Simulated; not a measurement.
```
CELL_PARAMETERS angstrom
      3.93647     0.00000     0.00000
      0.00000     3.93647     0.00000
      0.00000     0.00000    27.66494
ATOMIC_POSITIONS crystal
  Sr 0.00000 0.00000 0.00008
  O  0.50000 0.50000 0.00008
  Ti 0.50000 0.50000 0.07124
  O  0.50000 0.00000 0.07126
  O  0.00000 0.50000 0.07126
  Sr 0.00000 0.00000 0.14237
  O  0.50000 0.50000 0.14237
  Ti 0.50000 0.50000 0.21352
  O  0.50000 0.00000 0.21352
  O  0.00000 0.50000 0.21352
  Sr 0.00000 0.00000 0.28466
  O  0.50000 0.50000 0.28466
  Ti 0.50000 0.50000 0.35580
  O  0.50000 0.00000 0.35580
  O  0.00000 0.50000 0.35580
  Sr 0.00000 0.00000 0.42695
  O  0.50000 0.50000 0.42695
  Ti 0.50000 0.50000 0.49808
  O  0.50000 0.00000 0.49807
  O  0.00000 0.50000 0.49807
  Sr 0.00000 0.00000 0.56925
  O  0.50000 0.50000 0.56925
  Ti 0.50000 0.50000 0.64029
  O  0.50000 0.00000 0.63927
  O  0.00000 0.50000 0.63927
  Pb 0.00000 0.00000 0.71249
  O  0.50000 0.50000 0.71255
  Ti 0.50000 0.50000 0.78466
  O  0.50000 0.00000 0.78466
  O  0.00000 0.50000 0.78466
  Pb 0.00000 0.00000 0.85683
  O  0.50000 0.50000 0.85677
  Ti 0.50000 0.50000 0.92903
  O  0.50000 0.00000 0.93005
  O  0.00000 0.50000 0.93005
```

Method: PBE (plane waves to 420 eV, PAW). Spin–orbit coupling is left out; the runs are not spin-polarised; with elements this heavy it can move edges by tenths of an eV. Its k-point mesh 6×6×1, Fermi–Dirac width 0.01 eV.

### Question
This cell holds two materials in layers. Name them, and give its gap.

### Answer
A (001) superlattice of 5 unit cells of SrTiO3 and 2 of PbTiO3 (both in the cubic perovskite type), in-plane lattice that of SrTiO3; the cell holds Sr5O21Ti7Pb2 (PbTiO3 held in this type, which need not be the stable form; untilted and non-polar, as the cell's symmetry holds it, where a distortion can lie lower).
| Property | Result |
|---|---|
| strain of bulk PbTiO3 held on this lattice, in plane and along the normal | -0.76 %, then +0.65 % |
| PBE gap of the superlattice over the mesh and listed points off it | 1.85 eV |
